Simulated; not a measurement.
For TaN (model structure, started from the NbAs type, I4₁md, No. 109, 4 atoms in the cell), PBE-D3(BJ) (plane waves, PAW) gives:

lattice constant a: 2.896 Å
lattice parameter c: 10.210 Å
cohesive energy: 8.27 eV/atom
band gap: 0.59 eV

Question: What does r²SCAN (plane waves, PAW) give for the same quantities?

Answer: 
- lattice constant a: 2.901 Å (goes up by 0.2 %)
- lattice parameter c: 10.239 Å (rises by 0.3 %)
- cohesive energy: 7.67 eV/atom (drops by 0.60 eV/atom)
- band gap: 0.75 eV (increases by 0.16 eV)

Changes are worked out from the printed values.

Unless a cell is named, each level is at its own relaxed cell (PBE-D3(BJ) 10.70, r²SCAN 10.77 Å³/atom).

Levels without +SOC leave out spin–orbit coupling, which shifts energies and cells of such heavy elements.

Spin–orbit coupling is included only where a level's name says +SOC; with heavier elements it mostly lowers gaps and can invert bands. Density-functional gaps are differences of (generalised) Kohn–Sham levels.

The program's density-functional and Hartree–Fock values are scalar-relativistic unless marked +SOC, with PAW data made under PBE.

A model structure was made by putting elements into a prototype or built by hand; it is no filed structure, need not be a known phase, and can be a saddle point held by its symmetry.
